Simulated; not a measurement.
## Unnamed-code run on Cs2AgBiBr6 (Fm-3m, 10 atoms in the cell): self-consistent single point

Computed with HSE06, PAW files made with PBE (plane waves; the unnamed code).

Input:

Unnamed-code input:
```yaml
crystal:
  lattice:
    - [0.000000, 5.779189, 5.779189]
    - [5.779189, 0.000000, 5.779189]
    - [5.779189, 5.779189, 0.000000]
  atoms:
    - { symbol: Cs, position: [0.750000, 0.750000, 0.750000] }
    - { symbol: Cs, position: [0.250000, 0.250000, 0.250000] }
    - { symbol: Ag, position: [0.500000, 0.500000, 0.500000] }
    - { symbol: Bi, position: [0.000000, 0.000000, 0.000000] }
    - { symbol: Br, position: [0.749190, 0.250810, 0.250810] }
    - { symbol: Br, position: [0.250810, 0.749190, 0.749190] }
    - { symbol: Br, position: [0.250810, 0.749190, 0.250810] }
    - { symbol: Br, position: [0.749190, 0.250810, 0.749190] }
    - { symbol: Br, position: [0.250810, 0.250810, 0.749190] }
    - { symbol: Br, position: [0.749190, 0.749190, 0.250810] }
basis:
  ecutwfc: 30.9 Ry
kpoints:
  mp_grid:
    grid: [2, 2, 2]
hamiltonian:
  xc: hse06
  pseudopotentials:
    paw: { folder: ./paw }
    kind: paw
scf:
  occupations:
    method: fermi_dirac
    width: 0.0037 Ry
output:
  forces: true
  eigenvalues: true
  stress: true
```

The program printed (abridged):

```
WARN output.stress: scf.convergence.dr2_threshold = 1e-7 eV (the SCF's general default) is looser than the 1e-9 eV advised for a printed stress (1e-10 eV for …
WARN output.stress: scf.exx.energy_threshold = 1e-6 eV is looser than the 1e-7 eV advised for a stress under a hybrid functional (1e-8 eV for each atom of the …
WARN dft: RAYON_NUM_THREADS=1 ignored (pool sized by the plan → 1); use --threads N
Pseudopotentials: kind: paw
Pseudopotential: Cs, paw, valence charge 9
Pseudopotential: Ag, paw, valence charge 19
Pseudopotential: Bi, paw, valence charge 15
Pseudopotential: Br, paw, valence charge 7
Crystal: 10 atoms, lattice volume = 386.039 Å³
Basis set: ecut = 420.4159175005146 eV, 7631 PW (Γ), exchange–correlation on 120×120×120 points (8 copies of the dense FFT grid, shifted against one another)
Bands: 57, of which v1, the nominal top of the filled ones, is band 47 counted from 1 (46 counted from 0)
Symmetry: 48 space group operations
Space group: Fm-3m (ITA 225), of the structure as read, at distance tolerance 7.3e-5 Å
k-points: 3 of 8
PAW frozen core: Cs, regenerated for the run's functional, and the local potential with it
PAW frozen core: Ag, regenerated for the run's functional, and the local potential with it
PAW frozen core: Bi, regenerated for the run's functional, and the local potential with it
PAW frozen core: Br, regenerated for the run's functional, and the local potential with it
Initial density: superposition of atomic densities (chi_scale 0.1, normalization cell, long waves kept (reshape's long-wave potential 0.00 eV rms))
Initial wavefunctions: pseudopotential atomic-orbital guess
Eigensolver: davidson
Functional: x = pbe(κ = 0.804, μ = 0.2195149727645171), c = pbe(β = 0.06672455060314922), warm-up for x = pbe(κ = 0.804, μ = 0.2195149727645171) + 0.25 (exact − pbe) at short range (hse, ω = 0.20786987370883472 Å⁻¹), c = pbe(β = [...]
   [... inner SCF lines left out ...]
SCF 1 stopped early in 7 iterations: F = -48042.093606 eV  dr2 = 9.55e-6
Functional: x = pbe(κ = 0.804, μ = 0.2195149727645171) + 0.25 (exact − pbe) at short range (hse, ω = 0.20786987370883472 Å⁻¹), c = pbe(β = 0.06672455060314922); HSE06 as pw.x's `hse` composes it (authors' and Libxc's form: `xc: wpbeh`)
Exchange kernel: α = 0.2500, screened, ω = 0.2079 Å⁻¹, Wigner–Seitz truncation, v(0) = 1029.7504 eV·Å³, q-mesh 2×2×2, nearest image of the exchange supercell L = 16.35 Å, pair-density grid 30×30×30, without the augmentation charges, whose exchange [...]
SCF 2 stopped early in 6 iterations: F = -48070.492773 eV  dr2 = 5.65e-6
hybrid outer 1: dexx = +2.580e-2 eV, tail = 8.24e-5 eV
Exchange kernel: α = 0.2500, screened, ω = 0.2079 Å⁻¹, Wigner–Seitz truncation, v(0) = 1029.7504 eV·Å³, q-mesh 2×2×2, nearest image of the exchange supercell L = 16.35 Å, pair-density grid 30×30×30, without the augmentation charges, whose exchange [...]
SCF 3 converged in 5 iterations: F = -48070.493455 eV  dr2 = 6.12e-10
hybrid outer 2: dexx = +1.338e-6 eV, tail = 4.97e-8 eV, Δε = 4.89e-3 eV (about 1.23e-4 eV left of the loop's levels), ΔF = 1.84e-3 eV/Å (tail 5.72e-4)
solve of the band table under the exchange operator …
hybrid SCF converged: 2 outer / 11 inner (+7 warm-up), last move |dexx| = 1.34e-6 eV, tail = 4.97e-8 eV
Stability not checked (fock_operator)
Free energy (F): -48070.493456 eV
Frozen-core exchange: fock
Harris-Foulkes:  -48070.493456 eV  (|F-HF|=4.51e-10)
Internal energy: -48070.493456 eV  (E = F + TS)
E sigma→0 (E₀):  -48070.493456 eV
Fermi energy:    3.810242 eV
--- Per-component energies (eV) ---
  E_band       = -1016.703577
  E_kinetic    = 1792.670226
  E_local      = -8108.061592  (includes V_loc(G=0)·N_el)
  E_nonlocal   = 795.566848
  E_hartree    = 3379.317654
  E_xc         = -1473.329755
  E_vxc        = -1007.527920  (∫ρ·V_xc dr)
  E_exx        = -226.444040  (= α·E_x^exact, valence–valence)
  E_paw        = -38799.699658  (= ΣΔE_a)
  E_vpaw       = -795.100392  (= ΣTr[D̂ρ^β])
  E_aug_tail   = 0.000567  (compensation charges beyond the density's cutoff)
  E_ewald      = -5427.591230
  E_core_change = -2.922477  (= ΣΔE_core)
  E_smearing   = -0.000000  (= −TS)
  E_closure    = -0.000000  (closes the sum)
  Σ components = -48070.493456   (vs F -48070.493456, Δ=0.00e0)
--- Forces (eV/Å), atoms counted from 1 ---
  atom   1  Cs     0.00000000     0.00000000    -0.00000000
  atom   2  Cs    -0.00000000    -0.00000000     0.00000000
  atom   3  Ag     0.00000000    -0.00000000    -0.00000000
  atom   4  Bi     0.00000000    -0.00000000     0.00000000
  atom   5  Br    -0.25201179    -0.00000000     0.00000000
  atom   6  Br     0.25201179     0.00000000    -0.00000000
  atom   7  Br     0.00000000    -0.25201179     0.00000000
  atom   8  Br    -0.00000000     0.25201179    -0.00000000
  atom   9  Br     0.00000000    -0.00000000    -0.25201179
  atom  10  Br     0.00000000     0.00000000     0.25201179
  max |Σ_I F_I| component: 1.14e-16 eV/Å
--- Stress (GPa, compression-positive) ---
       -0.776373      -0.000000      -0.000000
       -0.000000      -0.776373       0.000000
       -0.000000       0.000000      -0.776373
  P = ⅓ Tr σ = -0.7764 GPa (-7.764 kbar)
  The stress holds the Pulay correction. Without it, at fixed plane waves, as pw.x and ABINIT print it: P = -0.8010 GPa
--- Band table (eV) ---
  k-point 0: bands = ["-91.7124", "-53.9338", "-53.9338", "-53.9338", "-22.1974", "-22.1974", "-22.1589", "-22.1589", "-22.1589", "-19.3326", "-19.3282", "-12.8125", "-12.2397", "-12.2397", "-12.2397", "-12.0591", "-12.0591", "-8.0983", "-5.2104", [...]
  k-point 1: bands = ["-91.7124", "-53.9338", "-53.9338", "-53.9338", "-22.1974", "-22.1974", "-22.1590", "-22.1590", "-22.1589", "-19.3302", "-19.3302", "-12.7126", "-12.3816", "-12.2025", "-12.2025", "-12.1007", "-12.1007", "-8.0054", "-5.1714", [...]
  k-point 2: bands = ["-91.7124", "-53.9338", "-53.9338", "-53.9338", "-22.1974", "-22.1974", "-22.1590", "-22.1590", "-22.1589", "-19.3309", "-19.3294", "-12.7032", "-12.2458", "-12.2458", "-12.2440", "-12.2195", "-12.0566", "-8.0012", "-5.1698", [...]
```

The run converged, with 18 iterations in all over 3 SCF loops.

The starting cell comes from a database of computed structures (which also holds hypothetical and non-ambient phases and stackings), without a prior relaxation at this level. Its lattice was rescaled by a random factor within 2.5 % of one. Spin-orbit coupling is off. The unnamed code's pressure includes its estimate of the finite-basis (Pulay) stress.

Cost on one core of a shared machine: roughly 2 min.
